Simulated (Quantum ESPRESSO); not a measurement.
# Worked example: self-consistent single point of YSiRu (Pnma, 12 atoms in the cell) in Quantum ESPRESSO

Method of the run: LDA (PZ), GBRV 1.5 ultrasoft (LDA) pseudopotentials (plane waves; Quantum ESPRESSO).

The input file:

```fortran
&control
   calculation = 'scf'
   prefix = 'scf'
   outdir = './work'
   pseudo_dir = './'
   tprnfor = .true.
   tstress = .true.
/
&system
   ibrav = 0
   nat = 12
   ntyp = 3
   ecutwfc = 40
   ecutrho = 320
   occupations = 'smearing'
   smearing = 'marzari-vanderbilt'
   degauss = 0.0073499
/
&electrons
   conv_thr = 1.0e-11
/
ATOMIC_SPECIES
Y     88.9058  y_lda_v1.4.uspp.F.UPF
Si    28.0850  si_lda_v1.uspp.F.UPF
Ru   101.0700  ru_lda_v1.2.uspp.F.UPF
ATOMIC_POSITIONS crystal
Y     0.0138700000    0.7500000000    0.1868100000
Y     0.9861300000    0.2500000000    0.8131900000
Y     0.4861300000    0.2500000000    0.6868100000
Y     0.5138700000    0.7500000000    0.3131900000
Si    0.3056000000    0.2500000000    0.1059800000
Si    0.6944000000    0.7500000000    0.8940200000
Si    0.1944000000    0.7500000000    0.6059800000
Si    0.8056000000    0.2500000000    0.3940200000
Ru    0.6520600000    0.2500000000    0.0674600000
Ru    0.3479400000    0.7500000000    0.9325400000
Ru    0.8479400000    0.7500000000    0.5674600000
Ru    0.1520600000    0.2500000000    0.4325400000
K_POINTS automatic
5 8 5  0 0 0
CELL_PARAMETERS bohr
  13.2234908379     0.0000000000     0.0000000000
   0.0000000000     8.1750308042     0.0000000000
   0.0000000000     0.0000000000    13.3800924418
```

The program printed (abridged):

```
     Message from routine setup:
     using ibrav=0 with symmetry is DISCOURAGED, use correct ibrav instead
     G-vector sticks info
     --------------------
     sticks:   dense  smooth     PW     G-vecs:    dense   smooth      PW
     Sum        2757    1381    393               139865    49461    7649

     bravais-lattice index     =            0
     lattice parameter (alat)  =      13.2235  a.u.
     unit-cell volume          =    1446.4207 (a.u.)^3
     number of atoms/cell      =           12
     number of atomic types    =            3
     number of electrons       =       124.00
     number of Kohn-Sham states=           74
     kinetic-energy cutoff     =      40.0000  Ry
     charge density cutoff     =     320.0000  Ry
     scf convergence threshold =      1.0E-11
     mixing beta               =       0.7000
     number of iterations used =            8  plain     mixing
     Exchange-correlation= SLA  PZ   NOGX NOGC
                           (   1   1   0   0   0   0   0)

     crystal axes: (cart. coord. in units of alat)
               a(1) = (   1.000000   0.000000   0.000000 )
               a(2) = (   0.000000   0.618220   0.000000 )
               a(3) = (   0.000000   0.000000   1.011843 )

     reciprocal axes: (cart. coord. in units 2 pi/alat)
               b(1) = (  1.000000  0.000000  0.000000 )
               b(2) = (  0.000000  1.617546  0.000000 )
               b(3) = (  0.000000  0.000000  0.988296 )

     ./y_lda_v1.4.uspp.F.UPF
     Pseudo is Ultrasoft + core correction, Zval = 11.0
     Using radial grid of  885 points,  6 beta functions with:
     Q(r) pseudized with  8 coefficients,  rinner =    1.200   1.200   1.200
                                                       1.200   1.200

     ./si_lda_v1.uspp.F.UPF
     Pseudo is Ultrasoft + core correction, Zval =  4.0
     Using radial grid of  899 points,  6 beta functions with:
   [... lines left out ...]
         6        Si     tau(   6) = (   0.6944000   0.4636652   0.9046076  )
         7        Si     tau(   7) = (   0.1944000   0.4636652   0.6131564  )
         8        Si     tau(   8) = (   0.8056000   0.1545551   0.3986863  )
         9        Ru     tau(   9) = (   0.6520600   0.1545551   0.0682589  )
        10        Ru     tau(  10) = (   0.3479400   0.4636652   0.9435838  )
        11        Ru     tau(  11) = (   0.8479400   0.4636652   0.5741802  )
        12        Ru     tau(  12) = (   0.1520600   0.1545551   0.4376624  )

     number of k points=    45  Marzari-Vanderbilt smearing, width (Ry)=  0.0073
                       cart. coord. in units 2pi/alat
        k(    1) = (   0.0000000   0.0000000   0.0000000), wk =   0.0100000
        k(    2) = (   0.0000000   0.0000000   0.1976592), wk =   0.0200000
        k(    3) = (   0.0000000   0.0000000   0.3953184), wk =   0.0200000
   [... 42 lines left out ...]

     Dense  grid:   139865 G-vectors     FFT dimensions: (  80,  48,  80)

     Smooth grid:    49461 G-vectors     FFT dimensions: (  54,  36,  54)

     Initial potential from superposition of free atoms

     starting charge     119.9825, renormalised to     124.0000

     negative rho (up, down):  2.751E-01 0.000E+00
     Self-consistent Calculation

     iteration #  1     ecut=    40.00 Ry     beta= 0.70
     Davidson diagonalization with overlap
     ethr =  1.00E-02,  avg # of iterations =  2.0

     negative rho (up, down):  2.754E-01 0.000E+00

     total energy              =   -1186.78772817 Ry
     estimated scf accuracy    <       3.14476192 Ry

     iteration #  2     ecut=    40.00 Ry     beta= 0.70
     Davidson diagonalization with overlap
     ethr =  2.54E-03,  avg # of iterations =  3.7

     negative rho (up, down):  2.721E-01 0.000E+00

     total energy              =   -1185.97432938 Ry
     estimated scf accuracy    <      12.99276432 Ry

     iteration #  3     ecut=    40.00 Ry     beta= 0.70
     Davidson diagonalization with overlap
     ethr =  2.54E-03,  avg # of iterations =  3.5

     negative rho (up, down):  2.738E-01 0.000E+00

     total energy              =   -1187.97950848 Ry
     estimated scf accuracy    <       2.05793683 Ry

   [... 9 blocks of this kind left out ...]

     iteration # 13     ecut=    40.00 Ry     beta= 0.70
     Davidson diagonalization with overlap
     ethr =  7.14E-13,  avg # of iterations =  3.0

     negative rho (up, down):  2.750E-01 0.000E+00

     total energy              =   -1188.30631021 Ry
     estimated scf accuracy    <          9.7E-11 Ry

     iteration # 14     ecut=    40.00 Ry     beta= 0.70
     Davidson diagonalization with overlap
     ethr =  1.00E-13,  avg # of iterations =  4.5

     negative rho (up, down):  2.750E-01 0.000E+00
     End of self-consistent calculation

          k = 0.0000 0.0000 0.0000 (  6161 PWs)   bands (ev):

   -57.7026 -57.7024 -57.6956 -57.6956 -27.9320 -27.8903 -27.8861 -27.8565
   -27.8235 -27.8222 -27.7873 -27.7780 -27.7772 -27.7517 -27.7358 -27.7285
   -27.6207 -27.5520 -27.5256 -27.4817  -7.9346  -7.9166  -7.8986  -7.8302
    -7.8059  -7.7730  -7.6502  -7.6342  -7.6309  -7.6086  -7.5919  -7.5370
     4.7327   6.2840   6.3727   6.5268   9.9056   9.9420  10.2726  10.2773
    10.3659  10.4286  10.6777  10.6811  10.7669  11.1263  11.1987  11.6680
    11.7036  12.0143  12.1326  12.1505  12.6833  12.7136  12.7236  12.7758
    13.3502  13.4322  13.5090  13.7347  14.0211  14.1082  14.4492  14.7459
    15.2717  15.6922  15.8031  15.9727  16.8252  16.8964  16.9154  17.3455
    17.4540  17.5960

          k = 0.0000 0.0000 0.1977 (  6189 PWs)   bands (ev):

   -57.7025 -57.7024 -57.6956 -57.6956 -27.9289 -27.8948 -27.8830 -27.8589
   -27.8234 -27.8224 -27.7871 -27.7779 -27.7773 -27.7632 -27.7344 -27.7270
   -27.6020 -27.5502 -27.5277 -27.4913  -7.9268  -7.9098  -7.8962  -7.8398
    -7.8040  -7.7780  -7.6444  -7.6366  -7.6365  -7.6113  -7.5878  -7.5421
     4.8525   6.0452   6.4631   6.5276   9.7563  10.1470  10.2190  10.2879
    10.3122  10.4067  10.6762  10.6789  10.7548  11.2019  11.2026  11.7128
    11.8329  11.9360  12.0874  12.0902  12.4932  12.7069  12.7595  12.8362
    13.4287  13.5421  13.6621  13.8206  13.9473  14.1136  14.1145  15.1836
    15.3314  15.5561  15.7497  15.9625  16.4487  16.7118  16.9698  17.1379
    17.3123  17.7943

   [... 43 blocks of this kind left out ...]

     the Fermi energy is    14.1220 ev

!    total energy              =   -1188.30631021 Ry
     estimated scf accuracy    <          4.8E-12 Ry
     smearing contrib. (-TS)   =       0.00026639 Ry
     internal energy E=F+TS    =   -1188.30657660 Ry

     The total energy is F=E-TS. E is the sum of the following terms:
     one-electron contribution =    -374.31093796 Ry
     hartree contribution      =     246.04454536 Ry
     xc contribution           =    -230.51143219 Ry
     ewald contribution        =    -829.52875182 Ry

   [... lines left out ...]

     Forces acting on atoms (cartesian axes, Ry/au):

     atom    1 type  1   force =     0.00329995   -0.00000000    0.00303568
     atom    2 type  1   force =    -0.00329995    0.00000000   -0.00303568
     atom    3 type  1   force =    -0.00329995    0.00000000    0.00303568
     atom    4 type  1   force =     0.00329995   -0.00000000   -0.00303568
     atom    5 type  2   force =     0.00158176    0.00000000   -0.00080219
     atom    6 type  2   force =    -0.00158176    0.00000000    0.00080219
     atom    7 type  2   force =    -0.00158176    0.00000000   -0.00080219
     atom    8 type  2   force =     0.00158176   -0.00000000    0.00080219
     atom    9 type  3   force =    -0.00096154    0.00000000   -0.00248700
     atom   10 type  3   force =     0.00096154    0.00000000    0.00248700
     atom   11 type  3   force =     0.00096154    0.00000000   -0.00248700
     atom   12 type  3   force =    -0.00096154    0.00000000    0.00248700

     Total force =     0.011020     Total SCF correction =     0.000004

     negative rho (up, down):  2.750E-01 0.000E+00
          total   stress  (Ry/bohr**3)                   (kbar)     P=      -66.26
  -0.00044747   0.00000000   0.00000000          -65.83        0.00        0.00
   0.00000000  -0.00046519   0.00000000            0.00      -68.43        0.00
   0.00000000   0.00000000  -0.00043856            0.00        0.00      -64.51

   JOB DONE.
```

The run converged in 14 iterations.

The starting cell comes from a database of computed structures (which also holds hypothetical and non-ambient phases and stackings), without a prior relaxation at this level. Spin polarisation is off. With a pressure of about -7 GPa the cell is away from its equilibrium volume at this level.

Cost on one core of a shared machine: roughly 10 min.
